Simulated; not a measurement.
Cl on the 1x1 (0001) surface of TiB2 (cut with top plane 2 B), one in a 2x2 cell, started at the site 'top B'

Calculation: PBE (plane waves to 420 eV, PAW).

Set-up: 45 atoms, 9.5 Å thick at the start under the adsorbate (thin: gaps and levels are the slab's own); mesh 5x5x1; 0.1 eV smearing; dipole correction on; 20 atoms held, the rest relaxed; start symmetry kept, larger cells not searched; no spin, no spin-orbit, no U, no dispersion correction. At the end it is bonded to B. In PBE it is, or lies within 0.03 eV of, the lowest of the starts that converged.

```yaml
adsorption energy against ½ Cl2(g): -1.51 eV
work_function_of_the_top_face: 6.01 eV
change_of_the_work_function: -0.025 eV
change_of_the_step_from_the_bottom_to_the_top_vacuum_level_against_the_clean_slab: -0.024 eV
energy_released_by_relaxation: 0.24 eV
height of the binding atom over the mean of the host atoms within 0.3 Å of the top one: 2.054 Å
nearest_host_atoms_of_the_binding_atom: B at 1.87 Å, B at 2.75 Å, B at 2.75 Å
largest_move_of_a_host_atom: 0.18 Å
cost: roughly 4 core-minutes
```

A negative adsorption energy means that the adsorbate is more stable on the surface than in its reference.
